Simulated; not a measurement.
A structure of SnSe2 on GaSe (SnSe2 octahedral (1T); the planes next to the gap being Se below and Se above; layers strained to one cell) off equilibrium:

```
CELL_PARAMETERS angstrom
      3.77091     0.00000     0.00000
     -1.88546     3.26571     0.00000
      0.00000     0.00000    29.08000
ATOMIC_POSITIONS crystal
  Se 0.66667 0.33333 0.30949
  Ga 0.33333 0.66667 0.34972
  Ga 0.33333 0.66667 0.43432
  Se 0.66667 0.33333 0.47455
  Se 0.66667 0.33333 0.58116
  Sn 0.33333 0.66667 0.63583
  Se 0.00000 0.00000 0.69051
```

Computed with PBE (plane waves to 420 eV, PAW). No spin–orbit coupling. Its k-point mesh 9×9×1, Fermi–Dirac width 0.01 eV. A dipole correction is on.

**Question.** What forces act on the atoms (eV/Å, in the order given)?

**Answer.** 
```tsv
atom	Fx	Fy	Fz
Se1	0.000	0.000	-0.167
Ga2	0.000	0.000	0.111
Ga3	0.000	0.000	-0.266
Se4	0.000	0.000	-0.491
Se5	0.000	0.000	0.155
Sn6	0.000	0.000	0.228
Se7	0.000	0.000	0.431
```
